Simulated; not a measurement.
**VPbO3, magnetic orders**

The parent structure is VPbO₃ (space group P4mm, No. 99; a = 3.775 Å, c = 4.751 Å; ferromagnetic).

Each order is relaxed in cell and atoms; arrows give the starting signs on the magnetic atoms.

The values are results of PBEsol+U (U_eff on d states: V 3.25 eV) (plane waves to 420 eV, PAW, without spin-orbit coupling), not measurements.

Candidates:
(a) ↑↓ start, q = (0, 0, 1/2), 10 atoms
(b) non-magnetic
(c) ↑↓ start, q = (1/2, 1/2, 0), 10 atoms
(d) ↑↓ start, q = (0, 1/2, 0), 10 atoms
(e) ↑↓ start, q = (0, 1/2, 1/2), 10 atoms

Base values:

The band gap comes out as 1.23 eV.

**Question.** Order them by band gap, lowest first.

**Answer.** (b) non-magnetic (zero), (a) ↑↓ start, q = (0, 0, 1/2), 10 atoms (1.53 eV), (d) ↑↓ start, q = (0, 1/2, 0), 10 atoms (1.56 eV), (e) ↑↓ start, q = (0, 1/2, 1/2), 10 atoms (1.59 eV), (c) ↑↓ start, q = (1/2, 1/2, 0), 10 atoms (1.88 eV)

Other magnetic orders, which the real material may have, were not ruled out. With Pb present, leaving out spin-orbit coupling can change the band edges. Stability against distortions was not tested. Where the two band edges lie in opposite spin channels, the gap is a spin-flip gap. Spin-polarised in the final run: ↑↓ start, q = (0, 0, 1/2), 10 atoms, base, ↑↓ start, q = (1/2, 1/2, 0), 10 atoms, ↑↓ start, q = (0, 1/2, 0), 10 atoms and ↑↓ start, q = (0, 1/2, 1/2), 10 atoms; the other runs are not. The U values are a database's picks, fitted on other projectors than the ortho-atomic ones used here.

The program is a quantum-chemistry and plane-wave code.
